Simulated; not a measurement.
Start of a relaxation of (ZnSe)10/(ZnTe)6 zinc blende (001) superlattice on InP:

```
CELL_PARAMETERS angstrom
      4.21475     0.00000     0.00000
      0.00000     4.21475     0.00000
      0.00000     0.00000    46.89853
ATOMIC_POSITIONS crystal
  Zn 0.00000 0.00000 0.00000
  Se 0.50000 0.00000 0.02976
  Zn 0.50000 0.50000 0.05951
  Se 0.00000 0.50000 0.08927
  Zn 0.00000 0.00000 0.11902
  Se 0.50000 0.00000 0.14878
  Zn 0.50000 0.50000 0.17853
  Se 0.00000 0.50000 0.20829
  Zn 0.00000 0.00000 0.23805
  Se 0.50000 0.00000 0.26780
  Zn 0.50000 0.50000 0.29756
  Se 0.00000 0.50000 0.32731
  Zn 0.00000 0.00000 0.35707
  Se 0.50000 0.00000 0.38683
  Zn 0.50000 0.50000 0.41658
  Se 0.00000 0.50000 0.44634
  Zn 0.00000 0.00000 0.47609
  Se 0.50000 0.00000 0.50585
  Zn 0.50000 0.50000 0.53560
  Se 0.00000 0.50000 0.56536
  Zn 0.00000 0.00000 0.59512
  Te 0.50000 0.00000 0.62886
  Zn 0.50000 0.50000 0.66260
  Te 0.00000 0.50000 0.69634
  Zn 0.00000 0.00000 0.73008
  Te 0.50000 0.00000 0.76382
  Zn 0.50000 0.50000 0.79756
  Te 0.00000 0.50000 0.83130
  Zn 0.00000 0.00000 0.86504
  Te 0.50000 0.00000 0.89878
  Zn 0.50000 0.50000 0.93252
  Te 0.00000 0.50000 0.96626
```

Computed with PBE (plane waves to 420 eV, PAW). No spin–orbit coupling. Its k-point mesh 6×6×1, Fermi–Dirac width 0.01 eV.

Held fixed: cell quantities a, b, angles; free forces relaxed under 0.02 eV/Å.

What does it relax into, and how much energy is released?

The energy falls by 0.047 eV, and the end has space group P-4m2, which the start had and the run cannot lower.

```
CELL_PARAMETERS angstrom
      4.21475     0.00000     0.00000
      0.00000     4.21475     0.00000
      0.00000     0.00000    46.53159
ATOMIC_POSITIONS crystal
  Zn 0.00000 0.00000 0.00368
  Se 0.50000 0.00000 0.03328
  Zn 0.50000 0.50000 0.06277
  Se 0.00000 0.50000 0.09212
  Zn 0.00000 0.00000 0.12149
  Se 0.50000 0.00000 0.15084
  Zn 0.50000 0.50000 0.18019
  Se 0.00000 0.50000 0.20953
  Zn 0.00000 0.00000 0.23888
  Se 0.50000 0.00000 0.26822
  Zn 0.50000 0.50000 0.29756
  Se 0.00000 0.50000 0.32690
  Zn 0.00000 0.00000 0.35624
  Se 0.50000 0.00000 0.38558
  Zn 0.50000 0.50000 0.41492
  Se 0.00000 0.50000 0.44427
  Zn 0.00000 0.00000 0.47362
  Se 0.50000 0.00000 0.50299
  Zn 0.50000 0.50000 0.53235
  Se 0.00000 0.50000 0.56183
  Zn 0.00000 0.00000 0.59144
  Te 0.50000 0.00000 0.62577
  Zn 0.50000 0.50000 0.66000
  Te 0.00000 0.50000 0.69435
  Zn 0.00000 0.00000 0.72873
  Te 0.50000 0.00000 0.76314
  Zn 0.50000 0.50000 0.79756
  Te 0.00000 0.50000 0.83198
  Zn 0.00000 0.00000 0.86639
  Te 0.50000 0.00000 0.90077
  Zn 0.50000 0.50000 0.93512
  Te 0.00000 0.50000 0.96935
```
